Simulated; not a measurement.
Step 3 of the relaxation of Al on the Si site + 1 H in alpha quartz, charge 0: positions (Å) and forces (eV/Å). Method: PBE, PAW (plane waves to 420 eV). 2×2×2 Γ-centred k-points, no spin polarisation. The relaxation began from host sites, with small random moves. Other starts of this defect can end lower.

```
73
Lattice="10.0423 0.0000 0.0000 -5.0211 8.6968 0.0000 0.0000 0.0000 11.0190" Properties=species:S:1:pos:R:3:forces:R:3 pbc="T T T"
Al    -0.9771     1.9892     1.7339    0.9075    0.3613   -0.1622
Si     2.3551     0.0354     3.6828    0.1823   -0.1223    0.0549
Si     1.4661     2.2701    -0.0960    0.3913   -0.0042   -0.3258
O     -1.0536     3.2219     2.9740   -0.1721    0.0250    0.1406
O      0.4893     1.6997     0.9913   -0.4628   -0.5669    0.7971
O      1.4080     1.1365     4.4064   -0.0186   -0.0549   -0.2759
O      0.7966     3.7047     4.8375    0.0957   -0.0196    0.0657
O      3.3186     0.7154     2.5608   -0.0146    0.1009   -0.0097
O      2.8766     2.5780     0.6478    0.2902    0.1059   -0.1534
Si    -1.2044     2.0819     7.3601    0.1581   -0.0402   -0.0289
Si     2.4623    -0.0249     9.1164   -0.1035   -0.0216    0.1577
Si     1.2919     2.3152     5.5204   -0.0396    0.0554    0.0683
O     -1.0693     3.2266     8.5065    0.0203    0.0079    0.0480
O      0.2365     1.8146     6.6536   -0.0909    0.0374    0.0654
O      1.5488     1.1292     9.7675    0.1314    0.2940   -0.1432
O      0.9181     3.6533    10.2722   -0.0817    0.2885   -0.1630
O      3.4000     0.6555     7.9813    0.1422   -0.1856   -0.1743
O      2.7456     2.5634     6.2088    0.0442    0.0086    0.0110
Si    -3.7075     6.4494     1.8349   -0.0897   -0.1631   -0.0340
Si    -0.1688     4.3715     3.6966    0.0933   -0.5020   -0.3614
Si    -1.1865     6.6129    -0.0057    0.0437    0.0535    0.0202
O     -3.6037     7.6095     2.9706   -0.0166    0.0891    0.0007
O     -2.2732     6.1730     1.1258   -0.0377    0.0631   -0.0150
O     -1.1245     5.4799     4.3781   -0.1738    0.2215    0.1087
O     -1.7209     8.0306     4.8151   -0.0187   -0.0450    0.0132
O      0.7720     5.0666     2.5563    0.1463   -0.1143    0.1129
O      0.2423     6.8951     0.7126   -0.0179    0.0905   -0.1019
Si    -3.7152     6.4062     7.3505   -0.1314   -0.1026   -0.0158
Si    -0.0862     4.3290     9.1939   -0.1181    0.0969   -0.1579
Si    -1.2297     6.6420     5.5056   -0.0156    0.0910    0.0729
O     -3.5615     7.5766     8.4607   -0.0174   -0.0063    0.0256
O     -2.2778     6.1439     6.6473   -0.0138   -0.0415   -0.0658
O     -1.0502     5.4327     9.9028    0.0606   -0.1036    0.0993
O     -1.6418     7.9840    10.2715    0.0115   -0.0010   -0.0539
O      0.8107     5.0366     8.0330   -0.1350   -0.0784    0.0586
O      0.2164     6.9047     6.2042    0.0123    0.0269   -0.0508
Si     3.8485     2.0782     1.8501   -0.3426    0.0441   -0.2078
Si     7.3594    -0.0235     3.7324    0.1849   -0.5846    0.1062
Si     6.3014     2.2655     0.0118    0.5671   -0.1074   -0.2159
O      3.9590     3.2560     2.9678    0.0859   -0.0464    0.0773
O      5.2794     1.7668     1.1589   -0.0728   -0.1813    0.4300
O      6.4456     1.1555     4.3562   -0.2835    0.3067    0.1894
O      5.8629     3.6947     4.8043   -0.0128   -0.0012   -0.0987
O      8.3431     0.6897     2.6536   -0.9232    1.0265   -0.2631
O      7.7324     2.4957     0.7489   -0.5149    0.1202    0.4907
Si     3.8286     2.0713     7.3196   -0.1024    0.1233    0.1025
Si     7.3998    -0.0087     9.1739   -0.0721    0.0067    0.1714
Si     6.3442     2.3103     5.5059   -0.0166    0.2350    0.1679
O      3.9362     3.2113     8.4813   -0.0081    0.0090   -0.0500
O      5.2747     1.8413     6.6263    0.0277   -0.0616   -0.0261
O      6.4623     1.0861     9.9203   -0.1454    0.0890   -0.2567
O      5.8075     3.6487    10.3399   -0.0615    0.0114   -0.1859
O      8.3438     0.6960     8.0508   -0.0456   -0.0281   -0.0229
O      7.7775     2.5723     6.2207    0.0081   -0.0732   -0.0239
Si     1.2959     6.4282     1.8562   -0.1503   -0.0536    0.0575
Si     4.9027     4.3749     3.6736   -0.0325    0.0202   -0.0369
Si     3.8086     6.6101     0.0121   -0.1397   -0.0887   -0.0706
O      1.3727     7.5930     3.0025    0.1529   -0.0030   -0.0277
O      2.7412     6.1588     1.1628    0.0784    0.0864    0.0398
O      3.9255     5.4681     4.3760    0.0509   -0.0008    0.0331
O      3.2740     7.9935     4.8714   -0.0233   -0.0854    0.0033
O      5.8460     5.0664     2.5437    0.0249    0.0076    0.0442
O      5.2458     6.8944     0.7092    0.0462    0.0520   -0.0112
Si     1.2764     6.4222     7.3398    0.1658    0.0452    0.0245
Si     4.8707     4.3371     9.1889    0.1805   -0.1510    0.1770
Si     3.7979     6.5991     5.5400   -0.0456    0.2310   -0.1588
O      1.4113     7.5912     8.4661   -0.0238   -0.0290   -0.0919
O      2.7229     6.1280     6.6544   -0.0255   -0.0831    0.0952
O      3.9179     5.4364     9.9061   -0.0227    0.0556    0.0330
O      3.3136     7.9667    10.2935    0.0824    0.1197    0.0429
O      5.8298     5.0307     8.0678   -0.0089    0.0409   -0.0151
O      5.2410     6.8767     6.2276    0.0583   -0.0427    0.0413
H     -2.5337     2.1385     2.5575    0.3988   -0.8537   -0.1927
```

The cell's energy here lies 2.89 eV above the relaxed end, reached after 20 steps.
